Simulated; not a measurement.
LiTaO3 with two functionals, pressure 0.3 GPa

Consider LiTaO₃ (space group R3c, No. 161; a = 5.192 Å, c = 13.922 Å (hexagonal axes)).

(Cell as relaxed with PBE.)

Levels (PAW): PBE (420 eV, without spin-orbit coupling); r2SCAN (500 eV, no SOC).

Each level relaxes its own structure.

```
base                      PBE    r2SCAN
-------------------  --------  --------
volume per atom      10.83 Å³  10.51 Å³
lattice parameter a   5.192 Å   5.137 Å
```

The change: a hydrostatic pressure of 0.3 GPa.

```json
[
 {"quantity": "c/a ratio", "PBE": "2.683", "r2SCAN": "(withheld)"},
 {"quantity": "shortest interatomic distance", "PBE": "1.922 Å", "r2SCAN": "(withheld)"}
]
```

Question: Given the PBE results, estimate those of r2SCAN.

Answer: 
- c/a ratio, r2SCAN: 2.688
- shortest interatomic distance, r2SCAN: 1.910 Å

PBE's c/a ratio lies 0.005 below r2SCAN's; PBE's shortest interatomic distance lies 0.012 Å above r2SCAN's (0.6 %). Neither level is exact; r2SCAN is the comparison here, not a measurement.

Load acts through the strain it causes; cell and atoms are relaxed under it. Stability against distortions was not tested.
